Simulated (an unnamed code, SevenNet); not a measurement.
## Spinel CdAl2O4: properties by level of theory

| level (code) | lattice constant a (Å) | bulk modulus B0 (GPa) |
|---|---|---|
| SevenNet-l3i5 | 8.472 | ___ |
| PBEsol (unnamed code) | 8.380 | ___ |
| r²SCAN (unnamed code) | 8.375 | 196 |

**Question.** Fill in the missing entries.

**Answer.** 
- SevenNet-l3i5, bulk modulus B0 (GPa): 176
- PBEsol (unnamed code), bulk modulus B0 (GPa): 186

The unnamed code's density-functional and Hartree–Fock values are scalar-relativistic unless marked +SOC, with PAW data made under PBE.

Computed values are for the static lattice.
